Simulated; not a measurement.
Consider MgS in the rock salt structure (space group Fm-3m, No. 225; a = 5.230 Å). Axes: x, y, z lie along the cube axes.

Computed with PBE (plane waves to 420 eV, PAW, spin-orbit coupling left out).

For the base:

| Item | Result |
|---|---|
| Valley order | X along ⟨100⟩ 2.76 eV; Γ 3.60 eV |
| Pressure | 0.00 GPa |
| Smallest direct gap | 3.60 eV |

Modification: biaxial strain −0.42 %, plane normal [111], relaxed out of plane (Cartesian); in-plane vectors clamped, the third vector and the atoms free.

Q: How does this affect the valley order, pressure, out-of-plane strain and smallest direct gap?

A: The valley order (the lowest conduction-band minima on the path, energy above the VBM, named in the base's zone) becomes X along [010] 2.75 eV; Γ 3.63 eV (base: X along ⟨100⟩ 2.76 eV; Γ 3.60 eV); the pressure (mean of the normal stresses, compression positive) goes from zero to 0.47 GPa; the out-of-plane strain amounts to +0.22 %; the smallest direct gap increases by 0.03 eV (3.60 eV → 3.63 eV).

Gaps are Kohn–Sham eigenvalue differences; semilocal functionals usually give less than the measured gap. Stability against distortions was not tested.

The program is a first-principles code.
